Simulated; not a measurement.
Starting geometry of a relaxation of a model of amorphous hafnia (Hf$_{18}$O$_{35}$), as a machine-learned potential (CHGNet) left it. It is a model cell: composition and starting density were chosen by hand, and all elements were melted together. Formal charges leave 2 electrons over.

```xyz
53
Lattice="8.8189 0.0000 0.0000 0.0000 8.8189 0.0000 0.0000 0.0000 8.8189" Properties=species:S:1:pos:R:3 pbc="T T T"
Hf     6.8079     8.7148     1.5389
Hf     7.1488     3.3610     8.0273
Hf     5.2798     4.5276     5.4077
Hf     1.1955     8.7187     3.3763
Hf     0.1614     6.1698     0.3294
Hf     8.2100     5.5983     5.6225
Hf     2.6175     8.4590     0.3858
Hf     4.4186     1.1594     6.2910
Hf     5.4668     7.0616     7.3122
Hf     3.7885     2.0114     3.0846
Hf     7.0068     2.0359     4.3629
Hf     4.8344     7.5429     3.7533
Hf     8.2389     0.1625     7.2093
Hf     1.5813     2.9426     5.6743
Hf     3.3451     4.5263     8.6171
Hf     2.1099     6.9935     6.2817
Hf     5.7007     4.7669     1.7768
Hf     2.4307     5.0258     3.0575
O      7.6537     1.4117     8.7184
O      4.2407     8.8143     8.1012
O      2.3587     0.9709     1.8904
O      1.5916     5.2302     5.2447
O      3.8802     3.0149     5.0040
O      8.6720     1.5741     5.7020
O      1.7478     3.2691     3.6334
O      2.8256     2.9253     7.3406
O      6.2967     0.0455     6.5808
O      7.1093     7.5719     8.7072
O      0.6362     7.7722     1.4531
O      2.4477     1.0185     4.6309
O      3.6601     3.7913     1.8585
O      0.5180     7.5472     4.9131
O      7.2817     4.1177     4.5660
O      8.0021     0.7317     3.0465
O      2.7811     7.2460     3.2284
O      2.2473     6.4926     8.2833
O      0.0551     3.9925     6.8813
O      0.0346     6.8164     7.1832
O      6.0256     2.6263     6.2970
O      3.9941     5.4977     6.7217
O      4.6905     6.0094     0.4359
O      1.5799     4.9797     1.2205
O      6.3574     6.9479     2.4799
O      1.5142     0.0400     7.5696
O      5.3213     3.5796     0.0311
O      5.8039     2.8995     2.8944
O      4.8912     0.2291     2.0661
O      6.1458     6.6012     5.2183
O      6.6198     5.1836     7.0307
O      4.4941     5.3772     3.6259
O      7.5871     4.7052     0.8036
O      5.2359     0.8404     4.3993
O      3.9115     7.8846     5.7818
```

Calculation: PBE, scalar-relativistic without spin-orbit coupling (plane waves to 420 eV, PAW). Sampling: the zone centre alone; Fermi-Dirac width 0.02 eV; no spin polarisation. The cell is held.

Cut-offs for bonds: Hf-Hf 3.34 Å, Hf-O 2.60 Å, O-O 1.58 Å. Two cations that share two anions don't count as bonded, nor two that share one unless they lie closer than Hf-Hf 3.25 Å.

Q: What does the relaxation do?

A: The energy falls by 19 meV/atom in 27 steps, and the largest force component goes from 0.79 to 0.026 eV/Å. Self-consistency was reached. Stress components of up to 7.9 GPa stay. Mean coordination at one set of cut-offs (metal atoms count anions alone where O, N, F or Cl are present): Hf 6.61 to 6.56, O 3.40 to 3.37. A later run seeded with moments lost them.

Q: Which 6 atoms move most, and how (Å, apart from the cell's own change and a common shift)?

A: 
```
atom     dx     dy     dz
----  -----  -----  -----
Hf7    0.45  -0.37   0.41
O23   -0.27   0.45  -0.28
O29    0.18   0.24  -0.44
Hf8   -0.50  -0.02   0.10
O27    0.44  -0.11  -0.22
Hf4   -0.23  -0.34  -0.27
```
